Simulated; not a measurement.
Base system: Ta5Si3 (space group I4/mcm, No. 140; a = 6.504 Å, c = 11.814 Å). Axes: x, y, z lie along a, b, c of the conventional cell.

Structures relaxed with PBEsol, no spin-orbit coupling.

Base:

Simulated powder pattern, Cu Kα1, λ = 1.54056 Å (kinematic, ideal powder, no thermal factors, no anomalous dispersion; the 10 strongest lines at most, above 2 %, up to 2θ = 90°):

| 2θ (°) | I/Imax (%) | hkl |
|---|---|---|
| 24.51 | 16 | (112) |
| 31.38 | 18 | (202) |
| 31.66 | 41 | (211) |
| 36.11 | 21 | (114) |
| 38.45 | 100 | (213) |
| 41.26 | 31 | (204) |
| 43.99 | 40 | (310) |
| 63.48 | 19 | (413) |
| 63.70 | 17 | (217) |
| 68.96 | 17 | (334) |

Now apply this change: biaxial strain +1.49 %, plane normal [001], relaxed out of plane (Cartesian); in-plane vectors clamped, the third vector and the atoms free.

Question: How do the reflections move or split?

Answer: 
Simulated powder pattern, Cu Kα1, λ = 1.54056 Å (kinematic, ideal powder, no thermal factors, no anomalous dispersion; the 10 strongest lines at most, above 2 %, up to 2θ = 90°):

```
2θ (°)  I/Imax (%)    hkl
------  ----------  -----
24.39           16  (112)
31.10           18  (202)
31.23           42  (211)
36.24           21  (114)
38.22          100  (213)
41.23           30  (204)
43.31           42  (310)
62.69           19  (413)
64.02           17  (217)
68.24           18  (334)
```

The indices refer to the base's conventional cell; one index is shown for lines that coincide.

No phonon test of stability was made. All final runs are without spin polarisation.
